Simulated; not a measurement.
Consider Cu in the fcc (Cu type) structure (space group Fm-3m, No. 225; a = 3.5768 Å).

The other end (x = 1) is Ni in the fcc (Cu type) structure (space group Fm-3m, No. 225; ferromagnetic): 10.52 Å³/atom, gap zero.

Computed with r2SCAN (PAW; 500 eV plane waves; spin-orbit coupling left out).

One thing is altered: Ni replaces 75.0 % of the Cu, ordered in a cell of 4 atoms (starting symmetry I4/mmm) and fully relaxed.

Starting cell:

```
CELL_PARAMETERS angstrom
      0.00000    -3.50332     0.00000
      0.00000     0.00000    -3.50332
      3.50332     1.75166     1.75166
ATOMIC_POSITIONS crystal
  Ni 0.00000 0.00000 0.00000
  Ni 0.50000 0.50000 0.00000
  Ni 0.75000 0.25000 0.50000
  Cu 0.25000 0.75000 0.50000
```

### Question
Predict the new mixing energy and deviation of the volume from the linear.

### Answer
The mixing energy amounts to +0.04 eV/atom (to 0.01 eV only: unlike meshes or grids); the deviation of the volume from the linear (Vegard-type) interpolation comes out as -0.4 %.

The magnetic state is the one reached from the starting moments; the real material's order can differ, and small cells can't hold many antiferromagnetic ones. Each cell is one ordered arrangement of few atoms, which overstates ordering effects compared with a random alloy. Whether these cells are dynamically stable was not tested. Spin-polarised in the final run: CuNi3 and Ni; the other runs are not.
